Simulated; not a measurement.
This concerns the energy of C9N18Nb27 over its parted end members. Reaction: NbC (rock salt) + 2 NbN (rock salt) → Nb3CN2 (P1). The sign is products less reactants. The value is per atom of the right-hand side.

Nb3CN2 (P1), 54 atoms in the cell, strained: lattice held at the given values; this is a cell whose start was taken from, or built on, an entry of a structure database, and that this text hasn't matched to a measured one; metallic (partly filled levels) with PBE; spin state with PBE: run without spin, k-point mesh 3×3×3 on the run's own vectors.
```xyz
54
Lattice="9.4844 0.0000 0.0000 4.7422 8.2138 0.0000 4.7422 2.7379 7.7440" Properties=species:S:1:pos:R:3 pbc="T T T"
Nb     3.0258     1.7700     1.2535
N     -0.0057    -0.0052    -0.0516
Nb     4.8044     2.7932     3.8058
N      1.7065     0.7943     2.6803
Nb     6.3455     3.6608     6.5740
N      3.1339     1.9540     5.1653
Nb     4.7478     4.5741     1.3073
N      1.5748     2.8104    -0.0698
Nb     6.3043     5.4373     3.8027
N      3.1704     3.6134     2.5907
Nb     7.9227     6.4989     6.3742
N      4.7681     4.5276     5.1410
Nb     6.3707     7.2286     1.2936
C      3.1658     5.4849     0.0046
Nb     7.9909     8.2186     4.0899
C     14.2247     6.3982     2.5708
Nb     9.3576     9.0297     6.3659
N      6.2680     7.2600     5.1882
Nb     6.3963     1.8556     1.2022
C      3.1640    -0.0192     0.0138
Nb     7.9090     2.6899     3.8447
N      4.7185     0.9439     2.5760
Nb     9.4620     3.6161     6.4781
N      6.3019     1.8555     5.1798
Nb     7.7934     4.6660     1.4120
N      4.6889     2.7340    -0.0077
Nb     9.4570     5.4871     3.7854
C      6.3271     3.6159     2.5621
Nb    11.2264     6.2530     6.4641
N      7.8773     4.5653     5.1867
Nb     9.5032     7.3328     1.2571
N      6.2853     5.4443    -0.0695
Nb    11.0454     8.1339     3.8793
N      7.8969     6.5249     2.6532
Nb    12.6808     9.1854     6.4152
N      9.6191     7.1677     5.2349
Nb     9.6318     1.8260     1.4106
C      6.3274     0.0102    -0.0132
Nb    10.9554     2.6727     3.8335
C     12.6343     9.1230     2.5769
Nb    12.5630     3.7950     6.4817
C      9.4823     1.8212     5.1580
Nb    11.1478     4.5990     1.2649
N      8.0266     2.7967     0.1722
Nb    12.6468     5.5149     3.8463
N      9.4409     3.6938     2.5278
Nb    14.0835     6.2995     6.4286
N     11.0061     4.5347     5.0812
Nb    12.6513     7.3273     1.2954
N      9.4728     5.4394    -0.0013
Nb    14.2144     8.2211     3.8518
C     11.0594     6.3791     2.5523
Nb    15.8090     9.1496     6.4639
C     12.6452     7.3232     5.1558
```

NbC (rock salt, Fm-3m), 2 atoms in the cell; spin state with PBE: run without spin, k-point mesh 14×14×14 on the run's own vectors.
```
CELL_PARAMETERS angstrom
      0.00000     2.24261     2.24261
      2.24261     0.00000     2.24261
      2.24261     2.24261     0.00000
ATOMIC_POSITIONS crystal
  Nb 0.00000 0.00000 0.00000
  C  0.50000 0.50000 0.50000
```

NbN (rock salt, Fm-3m), 2 atoms in the cell; metallic (partly filled levels) with PBE; spin state with PBE: run without spin, k-point mesh 14×14×14 on the run's own vectors.
```xyz
2
Lattice="0.0000 2.2108 2.2108 2.2108 0.0000 2.2108 2.2108 2.2108 0.0000" Properties=species:S:1:pos:R:3 pbc="T T T"
Nb     2.2108     2.2108     2.2108
N      0.0000     0.0000     0.0000
```

All numbers come from an electronic-structure code, plane waves with PAW, the program's default PAW set, cutoff 420 eV, 500 eV for r2SCAN. The structures are at rest with PBE, within the held lattices; other levels are single points on them. Neutral cells; Fermi-Dirac smearing of at most 0.05 eV in the solids, energies taken to zero width. The lattices are those relaxed with PBE or held as stated, so at other levels the solids can be strained, which adds to the spread. Larger cells are relaxed from a start prepared with the learned potential CHGNet, on a coarser mesh till forces fall under 0.03 eV/Å, which some starts already meet. A dispersion term (D3(BJ), or D4 for r2SCAN) was computed beside these levels and is taken off wherever the name lacks it. The PAW files were made for PBE and serve at the other functionals too. Space groups of crystals are read within 0.01 Å. Nuclei at rest; no vibrational terms. Forces vanish in each cell, which doesn't prove a minimum. Rock-salt NbN is kept cubic here, though at rest it is unstable against small distortions. The mixed P1 cell is free to distort, so part of its lower energy can come from that rather than from mixing C and N. The d electrons get no Hubbard U.

Problem. Estimate the value that r2SCAN returns for this input.

Solution. -25 meV/atom, for NbC (rock salt) + 2 NbN (rock salt) → Nb3CN2 (P1).

Problem. List the value at the remaining levels and say how far they part.

Solution. 
```json
[
 {"Method": "PBE", "value (meV/atom)": "-15", "less r2SCAN": "10"}
]
```

The levels shown span 10 meV/atom, from r2SCAN (-25) to PBE (-15).
